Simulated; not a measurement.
This concerns the formation energy of ZrN (rock salt, Fm-3m) from the elements. Reaction: Zr (hcp) + 1/2 N2 (gas) → ZrN (rock salt). A negative value means that the right-hand side lies lower. The value is per atom of the solid.

ZrN (rock salt, Fm-3m), 2 atoms in the cell; metallic (partly filled levels) with PBE. Conventional cell: a = 4.5947 Å, b = 4.5947 Å, c = 4.5947 Å, α = 90.00°, β = 90.00°, γ = 90.00°.

Setting: static, neutral cells (PAW) whose structures rest at the PBE level. The program runs with its PAW set soft_1. Other levels take these structures. The lattices are those relaxed with PBE, so at other levels the solids can be strained, which adds to the spread. A dispersion term (D3(BJ), or D4 for r2SCAN) was computed beside these levels and is taken off wherever the name lacks it.

Measured enthalpy at 298 K, from tabulated formation enthalpies: -1.89 eV/atom (as tabulated in arXiv:2310.18187). It holds thermal and zero-point parts that the computed values lack, which would shift all levels alike, taken here as about 0.04 eV/atom at most.

Which of the levels (PBE, LDA, PBEsol, RPBE, r2SCAN) reproduces the measured value best, and by how much do the others miss?


| Method | computed (eV/atom) | computed less measured |
|---|---|---|
| PBEsol | -1.93 | -0.04 |
| r2SCAN | -1.95 | -0.06 |
| PBE | -1.73 | 0.16 |
| LDA | -2.15 | -0.26 |
| RPBE | -1.55 | 0.34 |

PBEsol comes closest here; RPBE misses by 0.34 eV/atom.
